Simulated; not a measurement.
Base system: PdP₂ (space group C2/c, No. 15; a cell from a computed database, its experimental status unchecked).

```yaml
crystal:
  lattice:
    - [3.38895, -2.92290, 0.00000]
    - [3.38895, 2.92290, 0.00000]
    - [-3.10391, 0.00000, 4.96500]
  atoms:
    - { symbol: P, position: [0.06739, 0.31222, 0.33498] }
    - { symbol: P, position: [0.93261, 0.68778, 0.66502] }
    - { symbol: P, position: [0.68778, 0.93261, 0.16502] }
    - { symbol: P, position: [0.31222, 0.06739, 0.83498] }
    - { symbol: Pd, position: [0.50000, 0.00000, 0.50000] }
    - { symbol: Pd, position: [0.00000, 0.50000, 0.00000] }
```

Cartesian axes are those of the cell as printed.

Level of theory: PBEsol (PAW, spin-orbit coupling left out).

It is then changed as follows: every lattice vector is shortened by 1.41 %, atoms relaxed at fixed cell.

Q: Predict the stress tensor and what it implies for the stiffness.

A: Stress of the strained cell less that of the base (GPa, compression positive):
```
   5.23    0.00   -2.06
   0.00    8.00    0.00
  -2.06    0.00    6.83
```

Then B = −ΔP/(ΔV/V₀) with ΔV/V₀ = -0.0417 gives secant stiffness values (nonlinear terms included at this strain): B (at held cell shape, above the free-shape value) ≈ 160 GPa.

As a check, the harmonic strain energy −½ V₀ Δσ:ε is 14 meV/atom; the computed energy rise is 14 meV/atom.

Stability against distortions was not tested.
